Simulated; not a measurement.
The starting structures come from a database of crystals and need not be the phases stable at ambient conditions.

 Where the default PAW files enter, the runs use the earlier of the program's two default sets.

Crystal: Ge (P4_32_12, not sure to be the ambient phase, 12 atoms a cell, 20.8 Å³ an atom); planes in its conventional cell.

The numbers are results of r2SCAN (plane waves, PAW), not measurements.

The gap is the functional's own. No spin-orbit coupling. Mid-gap values are interpolated on the energy grid. At each energy, κ is the slowest decay found on a coarse mesh of wavevectors in the plane, 6×6 for (001) and 6×4 for (100). A finer mesh could find slower decay and change the difference between the planes.

| plane | area of the cell (Å²) | mid-gap κ (1/Å) | largest κ in the gap (1/Å) |
|---|---|---|---|
| (001) | 35.3 | 0.10 | 0.12 |
| (100) | 42.0 | (withheld) | (withheld) |

**Question.** On these meshes, the slowest decay differs between the two directions. Supply the withheld values.

**Answer.** 
- (100), mid-gap κ (1/Å): 0.07
- (100), largest κ in the gap (1/Å): 0.07
